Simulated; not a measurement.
# How the smallest direct gap on the k points sampled of CsCl-type CsCl moves with the method

No measured gap is used here.

Question: Put these levels in order of the smallest direct gap on the k points sampled that they give for CsCl-type CsCl, smallest first: B3LYP (VWN-RPA form), Hartree–Fock, LDA+SOC, PBE+SOC, r²SCAN+SOC.

Answer: LDA+SOC (4.79 eV), PBE+SOC (5.22 eV), r²SCAN+SOC (5.84 eV), B3LYP (VWN-RPA form) (6.95 eV), Hartree–Fock (13.68 eV)

Computed values are for a static lattice. Spin–orbit coupling is included only where a level's name says +SOC; with heavier elements it mostly lowers gaps and can invert bands.  Values are at the measured cell. Cutoffs and k meshes differ between the levels. The program's density-functional and Hartree–Fock values are scalar-relativistic unless marked +SOC, with PAW data made under PBE.
